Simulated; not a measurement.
LaI3 (Cmcm, No. 63; cell taken from a computed entry) was calculated with PBE (plane waves, PAW).

Numerical settings: plane-wave cutoff 500 eV, scalar-relativistic PAW data made under PBE.

Computed at the level's own relaxed cell.

### Question
Give the computed equilibrium volume per atom.

### Answer

- equilibrium volume per atom = 45.28 Å³/atom

Note: the relaxation could not lower the start's symmetry, so the cell can be a saddle point above a distorted one.

Spin–orbit coupling is not included.
